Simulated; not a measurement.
A calculation on AlB2-type AlB₂ returned lattice constant a 2.992 Å, lattice parameter c 3.269 Å, cohesive energy 5.33 eV/atom.

For reference: lattice constant a 3.006 Å (measured, 300 K, not corrected to a static lattice, Al-deficient sample, Al0.89B2; as tabulated in Loa et al. (2002), arXiv:cond-mat/0206051); lattice parameter c 3.255 Å (measured, 300 K, not corrected to a static lattice, Al-deficient sample, Al0.89B2; as tabulated in Loa et al. (2002), arXiv:cond-mat/0206051).

Q: Which level of theory produced these numbers?
A. B3LYP (VWN-RPA form)
B. PBE-D4
C. LDA
D. PBE0

A: D, PBE0

The others give: PBE-D4 2.981 Å, 3.239 Å, 5.69 eV/atom; B3LYP (VWN-RPA form) 2.999 Å, 3.307 Å, 4.59 eV/atom; LDA 2.974 Å, 3.231 Å, 6.18 eV/atom.

Unless a cell is named, each level is at its own relaxed cell (B3LYP (VWN-RPA form) 8.59, LDA 8.25, PBE-D4 8.31, PBE0 8.45 Å³/atom).

The program's density-functional and Hartree–Fock values are scalar-relativistic unless marked +SOC, with PAW data made under PBE.
